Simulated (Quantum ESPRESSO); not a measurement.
Output of a Quantum ESPRESSO run (abridged):

```
     G-vector sticks info
     --------------------
     sticks:   dense  smooth     PW     G-vecs:    dense   smooth      PW
     Sum        1687     849    263                44443    15695    2705

     bravais-lattice index     =            7
     lattice parameter (alat)  =       6.9136  a.u.
     unit-cell volume          =     329.4353 (a.u.)^3
     number of atoms/cell      =            4
     number of atomic types    =            2
     number of electrons       =        67.00
     number of Kohn-Sham states=           41
     kinetic-energy cutoff     =      50.0000  Ry
     charge density cutoff     =     400.0000  Ry
     scf convergence threshold =      1.0E-10
     mixing beta               =       0.2000
     number of iterations used =            8  plain     mixing
     Exchange-correlation= PBESOL
                           (   1   4  10   8   0   0   0)

     crystal axes: (cart. coord. in units of alat)
               a(1) = (   0.500000  -0.500000   0.996910 )
               a(2) = (   0.500000   0.500000   0.996910 )
               a(3) = (  -0.500000  -0.500000   0.996910 )

     reciprocal axes: (cart. coord. in units 2 pi/alat)
               b(1) = (  1.000000 -1.000000  0.000000 )
               b(2) = (  0.000000  1.000000  0.501550 )
               b(3) = ( -1.000000  0.000000  0.501550 )

     ./Co_pbe_v1.2.uspp.F.UPF
     Pseudo is Ultrasoft + core correction, Zval = 17.0
     Using radial grid of  863 points,  6 beta functions with:
     Q(r) pseudized with  8 coefficients,  rinner =    1.200   1.200   1.200
                                                       1.200   1.200

     ./Os_pbe_v1.2.uspp.F.UPF
     Pseudo is Ultrasoft + core correction, Zval = 16.0
     Using radial grid of  983 points,  8 beta functions with:
     Q(r) pseudized with  8 coefficients,  rinner =    1.150   1.150   1.150
                                                       1.150   1.150   1.150
   [... lines left out ...]

     Starting magnetic structure
     atomic species   magnetization
     Co              0.176
     Os              0.000

     16 Sym. Ops., with inversion, found

   Cartesian axes

     site n.     atom                  positions (alat units)
         1        Co     tau(   1) = (  -0.5000000   0.0000000   0.4984548  )
         2        Co     tau(   2) = (   0.0000000   0.5000000   0.4984548  )
         3        Co     tau(   3) = (   0.0000000   0.0000000   0.9969097  )
         4        Os     tau(   4) = (   0.0000000   0.0000000   0.0000000  )

     number of k points=    40  Gaussian smearing, width (Ry)=  0.0200
                       cart. coord. in units 2pi/alat
        k(    1) = (   0.0000000   0.0000000   0.0000000), wk =   0.0029155
        k(    2) = (  -0.1428571   0.0000000   0.0716500), wk =   0.0233236
        k(    3) = (  -0.2857143   0.0000000   0.1433000), wk =   0.0233236
   [... 37 lines left out ...]

     Dense  grid:    44443 G-vectors     FFT dimensions: (  54,  54,  54)

     Smooth grid:    15695 G-vectors     FFT dimensions: (  40,  40,  40)

     Initial potential from superposition of free atoms

     starting charge      63.4999, renormalised to      67.0000

     negative rho (up, down):  6.544E-02 6.554E-02
     Self-consistent Calculation

     iteration #  1     ecut=    50.00 Ry     beta= 0.20
     Davidson diagonalization with overlap
     ethr =  1.00E-02,  avg # of iterations =  2.5

     negative rho (up, down):  6.139E-02 6.194E-02

     total energy              =   -1088.13048028 Ry
     estimated scf accuracy    <      31.26825841 Ry

     total magnetization       =     4.07 Bohr mag/cell
     absolute magnetization    =     4.29 Bohr mag/cell

     iteration #  2     ecut=    50.00 Ry     beta= 0.20
     Davidson diagonalization with overlap
     ethr =  1.00E-02,  avg # of iterations =  3.1

     negative rho (up, down):  6.506E-02 6.531E-02

     total energy              =   -1091.74442217 Ry
     estimated scf accuracy    <      11.78483468 Ry

     total magnetization       =     1.24 Bohr mag/cell
     absolute magnetization    =     2.39 Bohr mag/cell

     iteration #  3     ecut=    50.00 Ry     beta= 0.20
     Davidson diagonalization with overlap
     ethr =  1.00E-02,  avg # of iterations =  1.7

   [... lines left out ...]
     absolute magnetization    =     5.95 Bohr mag/cell

   [... 28 blocks of this kind left out ...]

     iteration # 32     ecut=    50.00 Ry     beta= 0.20
     Davidson diagonalization with overlap
     ethr =  8.19E-13,  avg # of iterations =  1.5

     negative rho (up, down):  6.102E-02 6.348E-02

     total energy              =   -1092.77090162 Ry
     estimated scf accuracy    <          1.3E-10 Ry

     total magnetization       =     2.76 Bohr mag/cell
     absolute magnetization    =     3.05 Bohr mag/cell

     iteration # 33     ecut=    50.00 Ry     beta= 0.20
     Davidson diagonalization with overlap
     ethr =  1.90E-13,  avg # of iterations =  2.3

     negative rho (up, down):  6.102E-02 6.348E-02

     Magnetic moment per site  (integrated on atomic sphere of radius R)
     atom   1 (R=0.291)  charge= 15.8203  magn=  0.7747
     atom   2 (R=0.291)  charge= 15.8203  magn=  0.7747
     atom   3 (R=0.291)  charge= 15.8032  magn=  1.2652
     atom   4 (R=0.291)  charge= 13.1097  magn=  0.0598
     End of self-consistent calculation

 ------ SPIN UP ------------

          k = 0.0000 0.0000 0.0000 (  1975 PWs)   bands (ev):

   -76.4247 -76.0512 -76.0302 -66.7920 -39.7223 -39.7223 -39.6326 -39.3507
   -39.3507 -39.3310 -39.3277 -39.2477 -39.2477 -26.2268 -26.1713 -26.1713
    10.1531  14.0401  14.5408  14.6881  15.8306  15.8306  15.9119  16.6480
    16.6480  17.0918  17.0918  17.1267  18.1063  18.1129  18.4064  19.0965
    19.2052  19.4836  19.7939  19.7939  20.7341  21.7822  27.0379  27.0379
    28.6381

          k =-0.1429 0.0000 0.0716 (  1981 PWs)   bands (ev):

   -76.4246 -76.0502 -76.0312 -66.7920 -39.7231 -39.7224 -39.6312 -39.3463
   -39.3455 -39.3308 -39.3278 -39.2533 -39.2527 -26.2272 -26.1753 -26.1715
    10.4959  14.2151  14.6606  14.8296  15.5995  15.7281  15.9208  16.6796
    16.8251  16.9675  17.1946  17.2092  18.1000  18.1693  18.3694  18.8353
    19.0531  19.1418  19.3431  19.8128  20.3439  22.4915  25.1311  26.7302
    27.1926

   [... 38 blocks of this kind left out ...]

 ------ SPIN DOWN ----------

          k = 0.0000 0.0000 0.0000 (  1975 PWs)   bands (ev):

   -75.0129 -74.9892 -74.7639 -66.7532 -38.3892 -38.3502 -38.3469 -38.3469
   -38.2485 -38.2485 -38.1273 -38.1273 -37.9981 -26.1913 -26.1120 -26.1120
    10.1885  14.4126  14.9337  15.1929  16.1290  16.1290  16.4543  17.2554
    17.2554  17.9893  18.0151  18.0151  18.9910  19.2885  19.3002  19.6101
    20.2173  20.5242  20.6953  20.6953  21.4417  21.8248  27.3169  27.3169
    28.8773

          k =-0.1429 0.0000 0.0716 (  1981 PWs)   bands (ev):

   -75.0116 -74.9903 -74.7641 -66.7532 -38.3861 -38.3534 -38.3433 -38.3422
   -38.2535 -38.2517 -38.1274 -38.1270 -37.9990 -26.1917 -26.1160 -26.1123
    10.5317  14.5808  15.0554  15.3226  15.9095  16.0569  16.4610  17.2438
    17.3959  17.8871  18.0939  18.0983  19.0714  19.2007  19.3116  19.5622
    19.6845  20.0857  20.3327  20.6634  21.0377  22.7824  25.4331  26.9758
    27.4602

   [... 38 blocks of this kind left out ...]

     the Fermi energy is    19.4571 ev

!    total energy              =   -1092.77090162 Ry
     estimated scf accuracy    <          4.8E-11 Ry
     smearing contrib. (-TS)   =      -0.01644700 Ry
     internal energy E=F+TS    =   -1092.75445461 Ry

     The total energy is F=E-TS. E is the sum of the following terms:
     one-electron contribution =    -511.80040807 Ry
     hartree contribution      =     298.08610590 Ry
     xc contribution           =    -133.78601854 Ry
     ewald contribution        =    -745.25413391 Ry

     total magnetization       =     2.76 Bohr mag/cell
     absolute magnetization    =     3.05 Bohr mag/cell

     convergence has been achieved in  33 iterations

     negative rho (up, down):  6.102E-02 6.348E-02

     Forces acting on atoms (cartesian axes, Ry/au):

     atom    1 type  1   force =     0.00000000    0.00000000   -0.00000000
   [... zero for the other atoms too ...]

     Total force =     0.000000     Total SCF correction =     0.000000

     negative rho (up, down):  6.102E-02 6.348E-02
          total   stress  (Ry/bohr**3)                   (kbar)     P=     -250.30
  -0.00170662   0.00000000   0.00000000         -251.05        0.00        0.00
   0.00000000  -0.00170662   0.00000000            0.00     -251.05        0.00
   0.00000000   0.00000000  -0.00169127            0.00        0.00     -248.79

   JOB DONE.
```

Write an input that gives this output.

Other spellings and defaults could give the same log, and not every line can be read from it. The input that was run (DFT, PBEsol, plane waves, SSSP 1.1.2 efficiency (PBE) pseudopotentials):

```fortran
&control
 calculation = 'scf',
 prefix = 'co3os',
 outdir = './tmp',
 pseudo_dir = './',
 tprnfor = .true.,
 tstress = .true.,
/
&system
 ibrav = 7,
 celldm(1) = 6.9136083804,
 celldm(3) = 1.993819365405,
 nat = 4,
 ntyp = 2,
 ecutwfc = 50,
 ecutrho = 400,
 occupations = 'smearing',
 smearing = 'gaussian',
 degauss = 0.019992,
 nspin = 2,
 starting_magnetization(1) = 0.176,
 input_dft = 'pbesol',
/
&electrons
 conv_thr = 1e-10,
 mixing_beta = 0.2,
/
ATOMIC_SPECIES
Co    58.9332  Co_pbe_v1.2.uspp.F.UPF
Os   190.2300  Os_pbe_v1.2.uspp.F.UPF
ATOMIC_POSITIONS crystal
Co   -0.5000000000    0.2500000000    0.7500000000
Co   -0.5000000000    0.7500000000    0.2500000000
Co    0.0000000000    0.5000000000    0.5000000000
Os    0.0000000000    0.0000000000    0.0000000000
K_POINTS automatic
7 7 7  0 0 0
```

The starting cell comes from a database of computed structures (which also holds hypothetical and non-ambient phases and stackings), without a prior relaxation at this level. Its lattice was rescaled by a random factor within 2.5 % of one. The magnetic order is the one reached from the typed start; others were not searched systematically. With a pressure of about -25 GPa the cell is away from its equilibrium volume at this level.
